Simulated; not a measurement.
Unnamed-code run on ZnS (F-43m, 2 atoms in the cell): self-consistent single point.

Computed with HSE06, default PAW files made with PBE (plane waves; the unnamed code).

```xyz
2
Lattice="0.0000 2.6799 2.6799 2.6799 0.0000 2.6799 2.6799 2.6799 0.0000" Properties=species:S:1:pos:R:3 pbc="T T T"
Zn     0.0000     0.0000     0.0000
S      1.3400     1.3400     1.3400
```

Reference input (self-consistent single point, DFT, HSE06, plane waves, default PAW files made with PBE): basis.ecutwfc = 30.9 Ry; kpoints.mp_grid.grid = 6 6 6; hamiltonian.xc = hse06; hamiltonian.pseudopotentials = {kind: paw} (the program's default PAW files); scf.occupations.method = fixed. This run's input differs from it in these lines:

Unnamed-code input:
```diff
@@ -9,3 +9,3 @@
 basis:
-  ecutwfc: 30.9 Ry
+  ecutwfc: 27.9 Ry
 kpoints:
```

The program printed (abridged):

```
   [... inner SCF lines left out ...]
SCF 1 stopped early in 3 iterations: F = -4222.708094 eV  dr2 = 8.62e-6
Functional: x = pbe(κ = 0.804, μ = 0.2195149727645171) + 0.25 (exact − pbe) at short range (hse, ω = 0.20786987370883472 Å⁻¹), c = pbe(β = 0.06672455060314922); HSE06 as pw.x's `hse` composes it (authors' and Libxc's form: `xc: wpbeh`)
Exchange kernel: α = 0.2500, screened, ω = 0.2079 Å⁻¹, Wigner–Seitz truncation, v(0) = 1046.2998 eV·Å³, q-mesh 6×6×6, nearest image of the exchange supercell L = 22.74 Å, pair-density grid 15×15×15, without the augmentation charges, whose exchange [...]
SCF 2 stopped early in 8 iterations: F = -4223.385617 eV  dr2 = 6.64e-7
hybrid outer 1: dexx = +9.883e-3 eV, tail = 3.69e-5 eV
Exchange kernel: α = 0.2500, screened, ω = 0.2079 Å⁻¹, Wigner–Seitz truncation, v(0) = 1046.2998 eV·Å³, q-mesh 6×6×6, nearest image of the exchange supercell L = 22.74 Å, pair-density grid 15×15×15, without the augmentation charges, whose exchange [...]
SCF 3 converged in 4 iterations: F = -4223.385096 eV  dr2 = 2.97e-9
hybrid outer 2: dexx = +9.353e-7 eV, tail = 2.11e-8 eV, Δε = 3.43e-3 eV (about 9.74e-5 eV left of the loop's levels)
hybrid SCF converged: 2 outer / 12 inner (+3 warm-up), last move |dexx| = 9.35e-7 eV, tail = 2.11e-8 eV
Stability not checked (fock_operator)
Free energy (F): -4223.385096 eV
Frozen-core exchange: fock
Internal energy: -4223.385096 eV  (E = F + TS)
E sigma→0 (E₀):  -4223.385096 eV
Fermi energy:    5.373731 eV
--- Forces (eV/Å), atoms counted from 1 ---
  atom   1  Zn     0.00000000    -0.00000000    -0.00000000
  atom   2  S     -0.00000000     0.00000000    -0.00000000
--- Stress (GPa, compression-positive) ---
        2.987184      -0.000000      -0.000000
        0.000000       2.987184       0.000000
       -0.000000       0.000000       2.987184
  P = ⅓ Tr σ = 2.9872 GPa (29.872 kbar)
  The stress holds the Pulay correction. Without it, at fixed plane waves, as pw.x and ABINIT print it: P = 2.8398 GPa
```

The run converged, with 15 iterations in all over 3 SCF loops. Against the reference run the free energy goes up by 2.3 meV/atom, the pressure hardly changes (2.97 to 2.99 GPa) and the gap on the mesh hardly changes (3.453 to 3.451 eV).

The starting cell comes from a database of computed structures (which also holds hypothetical and non-ambient phases and stackings), without a prior relaxation at this level. Its lattice was rescaled by a random factor within 2.5 % of one. The unnamed code's pressure includes its estimate of the finite-basis (Pulay) stress. The cutoff lies below the one recommended for these files.

Cost on one core of a shared machine: roughly 40 s.
